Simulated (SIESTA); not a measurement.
SIESTA is run on LiMn₂O₄ (Fd-3m, 14 atoms in the cell), and the run fails. The aim is a self-consistent single point with DFT, GGA PBEsol, numerical atomic orbitals DZP, PseudoDojo PBEsol standard norm-conserving potentials (rewritten from UPF to PSML).

Cell that was meant: a = 5.8294 Å, b = 5.8294 Å, c = 5.8294 Å, α = 60.00°, β = 60.00°, γ = 60.00°.

Part of the input:

```
%block LatticeVectors
     0.000000000    7.789451086    7.789451086
     7.789451086    0.000000000    7.789451086
     7.789451086    7.789451086    0.000000000
AtomicCoordinatesFormat      ScaledCartesian
%block AtomicCoordinatesAndAtomicSpecies
    11.684176629   11.684176629   11.684176629  1
     7.789451086    7.789451086    7.789451086  1
```

Output, abridged:

```
reinit: Reading from file input.fdf

reinit: System Name: LiMn2O4
reinit: System Label: siesta

NOTE on units for spin output:
{S} is the spin magnetic moment, in units of the Bohr magneton,
assuming a g-factor for the electron spin of exactly 2.
The spin magnetic moment is then numerically equal to the charge inbalance,
in units of electrons, between the spin-up and -down channels.

ERROR

FDF module: fdf_bline: block_fdf structure not initialized

     File: fdf.F90
     Line:  2491
Note: The following floating-point exceptions are signalling: IEEE_INVALID_FLAG IEEE_OVERFLOW_FLAG
STOP Stopping Program
```

Problem. Read the log: what does the program object to, and what is the fix?

Solution. The fault is a block without its end line: `%block LatticeVectors` is still open when the next block starts, and SIESTA's blocks don't nest. To fix it, close the block with `%endblock LatticeVectors`. The program stopped before any SCF iteration.

An input that runs soundly differs in these lines (not the only fix; some lines may just follow from the change or write a value another way):
```diff
+%endblock LatticeVectors
```

With that input, the run converged in 23 iterations: free energy E − TS -15821.0378 eV; Fermi level (on the code's own zero) -4.98 eV; pressure -10.12 GPa; largest force (vector length) 0.350 eV/Å; size of the cell's spin moment 10.02 μB (DFT, GGA PBEsol, numerical atomic orbitals DZP, PseudoDojo PBEsol standard norm-conserving potentials (rewritten from UPF to PSML)).

On the sound input: the starting cell comes from a database of published, mostly measured structures (it also holds non-ambient and calculated ones), without a prior relaxation at this level. The run started ferromagnetic with 4 μB on each Mn and ended ferromagnetic with about 2.5 μB on each, a low-spin state, whereas Mn in the real compound is high-spin. The energy, pressure and forces belong to this low-spin state; other states were not searched systematically. Values carry the incompleteness of an atom-centred basis. With a pressure of about -10 GPa the cell is away from its equilibrium volume at this level and in this spin state. Without a gap this mesh is coarse (it stands for a supercell whose shortest vector is 17 Å).
